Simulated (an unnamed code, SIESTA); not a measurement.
An unnamed-code input for a self-consistent single point of Re in a hypothetical double-hcp stacking (P6_3/mmc, 4 atoms in the cell; the stable phase is hcp, with 2) (DFT, PBE, plane waves, PAW files):

Unnamed-code input:
```yaml
# Re
crystal:
  lattice:
    - [2.76832600, 0.00000000, 0.00000000]
    - [-1.38416300, 2.39744100, 0.00000000]
    - [0.00000000, 0.00000000, 8.94510700]
  atoms:
    - { symbol: Re, position: [0.00000000, 0.00000000, 0.00000000] }
    - { symbol: Re, position: [0.00000000, 0.00000000, 0.50000000] }
    - { symbol: Re, position: [0.33333300, 0.66666700, 0.25000000] }
    - { symbol: Re, position: [0.66666700, 0.33333300, 0.75000000] }
basis:
  ecutwfc: 420.0
kpoints:
  mp_grid: { grid: [11, 11, 3] }
hamiltonian:
  xc: pbe
  pseudopotentials: { paw: { folder: ./paw }, kind: paw }
scf:
  occupations: { method: fermi_dirac, width: 0.05 }
output:
  forces: true
  eigenvalues: true
  stress: true
```

Problem. Write the same calculation as an input for SIESTA.

Solution. This is the input that was run; spellings and numerical settings could be chosen otherwise.

```
# files in the folder: Re.psml (PseudoDojo PBE standard)
SystemName  Re
SystemLabel siesta

NumberOfAtoms                4
NumberOfSpecies              1
%block ChemicalSpeciesLabel
  1 75 Re
%endblock ChemicalSpeciesLabel
LatticeConstant              1.0 Bohr
%block LatticeVectors
     5.231377964    0.000000000    0.000000000
    -2.615688982    4.530506890    0.000000000
     0.000000000    0.000000000   16.903802385
%endblock LatticeVectors
AtomicCoordinatesFormat      Ang
%block AtomicCoordinatesAndAtomicSpecies
     0.000000000    0.000000000    0.000000000  1
     0.000000000    0.000000000    4.472553500  1
    -0.000001384    1.598294799    2.236276750  1
     1.384164384    0.799146201    6.708830250  1
%endblock AtomicCoordinatesAndAtomicSpecies

XC.functional                GGA
XC.authors                   PBE
PAO.BasisSize                TZP
PAO.EnergyShift              0.01 Ry
MeshCutoff                   400 Ry
%block kgrid.MonkhorstPack
   11   0   0  0.0
    0  11   0  0.0
    0   0   3  0.0
%endblock kgrid.MonkhorstPack
OccupationFunction           FD
ElectronicTemperature        0.05 eV

MaxSCFIterations             150
SCF.Mixer.Method             Pulay
SCF.Mixer.Weight             0.25
SCF.Mixer.History            6
SCF.DM.Tolerance             1.0E-04
Diag.ParallelOverK           true
WriteForces                  true
```

Basis settings and potentials, where a program has them, do not carry over. This input uses DFT, GGA PBE, numerical atomic orbitals TZP, PseudoDojo PBE standard norm-conserving potentials (rewritten from UPF to PSML). Both were run: pressure 2.45 GPa in the unnamed code and -1.60 in SIESTA. The unnamed code's pressure is the one without its finite-basis correction.

On the unnamed code: the starting cell comes from a database of computed structures (which also holds hypothetical and non-ambient phases and stackings), without a prior relaxation at this level. Its lattice was rescaled by a random factor within 2.5 % of one. Spin polarisation is off.

On SIESTA: the starting cell comes from a database of computed structures (which also holds hypothetical and non-ambient phases and stackings), without a prior relaxation at this level. Its lattice was rescaled by a random factor within 2.5 % of one. Spin polarisation is off. Values carry the incompleteness of an atom-centred basis.
